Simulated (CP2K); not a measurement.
CP2K run on a (001) slab of KBr (cut from a parent of space group no. 225; 4 atoms in the cell): self-consistent single point.

Computed with PBE, GPW, DZVP-MOLOPT-SR-GTH basis, GTH-PBE potentials (GTH_POTENTIALS) (CP2K 2026.2).

```
KBr
1.0
    4.64357     0.00000     0.00000
   -4.64357     4.64357     0.00000
    0.00000     0.00000    17.28349
Br K
2 2
Direct
  0.00000   0.50000   0.59499
  0.00000   0.00000   0.40501
  0.00000   0.00000   0.59499
  0.00000   0.50000   0.40501
```

Reference input (self-consistent single point, DFT PBE, GPW, DZVP-MOLOPT-SR-GTH basis, GTH-PBE potentials (GTH_POTENTIALS)): CUTOFF = 500 Ry; REL_CUTOFF = 50 Ry; SMEAR/METHOD = FERMI_DIRAC; ELECTRONIC_TEMPERATURE = 116.05 K; KPOINTS/SCHEME = MONKHORST-PACK 3 3 1; XC_FUNCTIONAL = PBE; Br/BASIS_SET = DZVP-MOLOPT-SR-GTH-q7; Br/POTENTIAL = GTH-PBE-q7; K/BASIS_SET = DZVP-MOLOPT-SR-GTH-q9; K/POTENTIAL = GTH-PBE-q9; METHOD = GPW; EPS_DEFAULT = 1e-11. This run's input differs from it in these lines:

```diff
@@ -7,3 +7,2 @@
   METHOD Quickstep
-  STRESS_TENSOR ANALYTICAL
   &DFT
@@ -20,2 +19,6 @@
     &END MGRID
+    &POISSON
+      PERIODIC XY
+      POISSON_SOLVER MT
+    &END POISSON
     &SCF
@@ -65,3 +68,3 @@
       C 0.00000000 0.00000000 17.28349500
-      PERIODIC XYZ
+      PERIODIC XY
     &END CELL
@@ -86,4 +89,2 @@
     &END FORCES
-    &STRESS_TENSOR ON
-    &END STRESS_TENSOR
   &END PRINT
```

Output, abridged:

```
 SCF WAVEFUNCTION OPTIMIZATION

  Step     Update method      Time    Convergence         Total energy    Change
     1 NoMix/Diag. 0.30E+00      -     2.01847989       -83.5178934438 -8.35E+01
     2 Broy./Diag. 0.30E+00      -     0.06534541       -82.8237705330  6.94E-01
     3 Broy./Diag. 0.30E+00      -     0.08016841       -83.3011323467 -4.77E-01
     4 Broy./Diag. 0.30E+00      -     0.00942093       -83.5413926251 -2.40E-01
     5 Broy./Diag. 0.30E+00      -     0.00708005       -83.5371051125  4.29E-03
     6 Broy./Diag. 0.30E+00      -     0.00321073       -83.5646637343 -2.76E-02
   [... 10 lines left out ...]
    17 Broy./Diag. 0.30E+00      -     0.00000064       -83.6028791609  2.31E-05
    18 Broy./Diag. 0.30E+00      -     0.00000016       -83.6028827102 -3.55E-06
    19 Broy./Diag. 0.30E+00      -     0.00000017       -83.6028856149 -2.90E-06
    20 Broy./Diag. 0.30E+00      -     0.00000002       -83.6028863279 -7.13E-07
  *** SCF run converged in    20 steps ***

  Overlap energy of the core charge distribution:               0.00000000000000
  Self energy of the core charge distribution:               -169.53896985610078
  Core Hamiltonian energy:                                     39.47066357929348
  Hartree energy:                                              60.48274794545535
  Exchange-correlation energy:                                -14.01732799655326
  Electronic entropic energy:                                  -0.00000000000000
  Fermi energy:                                                -0.13589729300841

  Total energy:                                               -83.60288632790522
  Total energy (extrapolated to T->0):                        -83.60288632790522

   [... lines left out ...]
 FORCES|      2 -2.79745162E-15  3.06779278E-15 -1.85660042E-03   1.85660042E-03
 FORCES|      3 -5.77569877E-15 -6.82643759E-15 -1.29537510E-05   1.29537510E-05
 FORCES|      4 -5.16932817E-14  1.72242641E-14  1.29537511E-05   1.29537511E-05
 FORCES| Sum    -6.27077108E-14  1.20470894E-14 -5.23379083E-14
 FORCES| Total atomic force                                       8.25629820E-14
```

The run converged in 20 iterations. Against the reference run the free energy is nearly the same (within 1 meV/atom), the largest force moves little (0.097 to 0.095 eV/Å) and the gap on the mesh goes from 4.513 to 4.561 eV. This slab is neutral and has no net dipole, so with enough vacuum both settings should give the same gap. The shift points to a numerical error of the Martyna-Tuckerman (MT) solver, which needs a cell about twice as high as the charge density, and not to a property of the surface.

The starting cell has typed, rounded lattice constants, without a prior relaxation at this level. The slab is cut from that crystal, is only two atomic layers thick, and its faces are unrelaxed. Its lattice was rescaled by up to half a per cent. Spin polarisation is off, which suits this closed-shell ionic slab; a gap of a slab can lie between surface states. Values carry the incompleteness of an atom-centred basis.
